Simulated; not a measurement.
The parent structure is BN in the wurtzite structure (space group P6_3mc, No. 186; a = 2.555 Å, c = 4.225 Å). Axes: x lies along a and z along c of the hexagonal cell.

All numbers come from Kohn–Sham DFT with the PBE functional, run with PAW and 420 eV plane waves, no spin-orbit coupling.

For the base:

| Quantity | Value |
|---|---|
| Band gap | 5.23 eV |
| Pressure | 0.00 GPa |
| Smallest direct gap | 8.23 eV |

One thing is altered: the cell is compressed by 3.00 % along x with no lateral relaxation; the atoms relax in the strained cell.

Problem. What does the calculation give for the band gap, pressure, smallest direct gap and energy relative to the base after the change?

Solution. The band gap shrinks by 0.28 eV, from 5.23 eV to 4.95 eV; the pressure (mean of the normal stresses, compression positive) goes from zero to 12.14 GPa; the smallest direct gap falls by 0.167 eV, from 8.23 eV to 8.07 eV; the energy increases by 17 meV/atom.

Stability against distortions was not tested.
